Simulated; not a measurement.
**extra hole seeded on O (rock-salt MgO host)**

The numbers are results of PBE, PAW (plane waves to 420 eV), not measurements. Details: 64-site cell; Γ-point k-points; start: hole seeded on O; zone-centre errors of half an eV possible; relaxed from one start, so a lower configuration may exist.

Neighbours after relaxation, in Å: of the O atom: Mg 2.13, Mg 2.13, Mg 2.13, Mg 2.13, Mg 2.13, Mg 2.13.

```json
[
 {"charge": "+1", "moment (μB)": "1.0", "point group": "Oh", "largest move off a lattice site (Å)": "0.00"}
]
```

Point groups are those of the whole cell at tolerances of 0.03 and 0.1 Å ("near" where only the looser one holds); none is given for unsettled states.

The carrier isn't trapped on one atom: none holds more than 0.03 μB.

All states together cost about 3 core-minutes (a rough figure).
